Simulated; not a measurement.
A structure of Zr-slab on MoS2 (a run towards one local minimum of the spacing) (MoS2 trigonal-prismatic (1H); layers strained to one cell) off equilibrium:

```xyz
7
Lattice="3.1540 0.0000 0.0000 -1.5770 2.7314 0.0000 0.0000 0.0000 31.7000" Properties=species:S:1:pos:R:3 pbc="T T T"
S      1.5770     0.9105     9.0000
Mo     0.0000     1.8210    10.5600
S      1.5770     0.9105    12.1200
Zr     1.5770     0.9105    15.0200
Zr     0.0000     0.0000    17.5800
Zr     1.5770     0.9105    20.1400
Zr     0.0000     0.0000    22.7000
```

All values below come from PBE (plane waves to 420 eV, PAW). No spin–orbit coupling; the runs are not spin-polarised. Its k-point mesh 15×15×1, Fermi–Dirac width 0.05 eV. A dipole correction is on.

Q: What forces act on the atoms (eV/Å, in the order given)?

A: 
```json
[
 {"atom": "S1", "Fx": "0.000", "Fy": "0.000", "Fz": "-0.266"},
 {"atom": "Mo2", "Fx": "0.000", "Fy": "0.000", "Fz": "-0.387"},
 {"atom": "S3", "Fx": "0.000", "Fy": "0.000", "Fz": "1.075"},
 {"atom": "Zr4", "Fx": "0.000", "Fy": "0.000", "Fz": "-0.597"},
 {"atom": "Zr5", "Fx": "0.000", "Fy": "0.000", "Fz": "-0.233"},
 {"atom": "Zr6", "Fx": "0.000", "Fy": "0.000", "Fz": "0.537"},
 {"atom": "Zr7", "Fx": "0.000", "Fy": "0.000", "Fz": "-0.130"}
]
```
